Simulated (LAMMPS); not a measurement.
One boundary with several potentials: a symmetric tilt boundary about [1-10] in Cu (fcc), boundary plane (112) of one grain on (-1-12) of the other, Σ3.

Interatomic potentials used:
- EAM-type AlCu.adp: classical force field (static), pair style adp, file AlCu.adp (LAMMPS); Apostol and Mishin, Phys Rev B 83, 054116 (2011)
- EAM-type AlCu.eam.alloy: classical force field (static), pair style eam/alloy, file AlCu.eam.alloy (LAMMPS); Cai and Ye, Phys Rev B, 54, 8398-8410 (1996)
- EAM-type CuNi.eam.alloy: classical force field (static), pair style eam/alloy, file CuNi.eam.alloy (LAMMPS); Onat and Durukanoglu, J Phys Cond Matt, 26, 035404 (2014)
- EAM-type CuZr_mm.eam.fs: classical force field (static), pair style eam/fs, file CuZr_mm.eam.fs (LAMMPS)
- EAM-type Cu_mishin1.eam.alloy: classical force field (static), pair style eam/alloy, file Cu_mishin1.eam.alloy (LAMMPS); Mishin, Phys Rev B, 63, 224106 (2001)
- EAM-type Cu_zhou.eam.alloy: classical force field (static), pair style eam/alloy, file Cu_zhou.eam.alloy (LAMMPS); Zhou et al, Acta Mater, 49, 4005 (2001)
- EAM-type smf7: classical force field (static), pair style eam, the elements' _smf7.eam files (smf7) (LAMMPS); Foiles, Phys Rev B 32, 7685 (1985)
- EAM-type universal-3 set of Foiles, Baskes and Daw: classical force field (static), pair style eam, the elements' _u3.eam files (universal-3 set of Foiles, Baskes and Daw) (LAMMPS); Foiles et al, Phys Rev B, 33, 7983 (1986)
- MEAM AlSiMgCuFe.meam: classical force field (static), pair style meam, file AlSiMgCuFe.meam (LAMMPS); Jelinek, Groh, Horstemeyer, Houze, Kim, Wagner, Moitra and Baskes, Phys Rev B, 85, 245102 (2012)
- SNAP Cu_Zuo_JPCA2020.quadratic.snap: machine-learned potential (static), pair style snap, file Cu_Zuo_JPCA2020.quadratic.snap (LAMMPS); Y. Zuo, C. Chen, X, Li, Z. Deng, Y. Chen, J. Behler, G. Csányi, A. V. Shapeev, A. P. Thompson, M. A. Wood, S. P. Ong, "Performance and Cost Assessment of Machine Learning Interatomic Potentials" J. Phys. Chem. A 124, 4, 731-745 (2020)

```csv
potential,energy,excess volume,lattice constant
EAM-type AlCu.adp,0.592 J/m²,0.04 Å,3.615 Å
EAM-type AlCu.eam.alloy,0.536 J/m²,0.05 Å,3.615 Å
EAM-type CuNi.eam.alloy,0.609 J/m²,0.10 Å,3.615 Å
EAM-type CuZr_mm.eam.fs,0.682 J/m²,0.11 Å,3.639 Å
EAM-type Cu_mishin1.eam.alloy,0.592 J/m²,0.04 Å,3.615 Å
EAM-type Cu_zhou.eam.alloy,0.590 J/m²,0.00 Å,3.615 Å
EAM-type smf7,0.550 J/m²,0.04 Å,3.615 Å
"EAM-type universal-3 set of Foiles, Baskes and Daw",0.558 J/m²,0.03 Å,3.615 Å
MEAM AlSiMgCuFe.meam,0.556 J/m²,0.20 Å,3.620 Å
SNAP Cu_Zuo_JPCA2020.quadratic.snap,0.585 J/m²,0.11 Å,3.636 Å
```
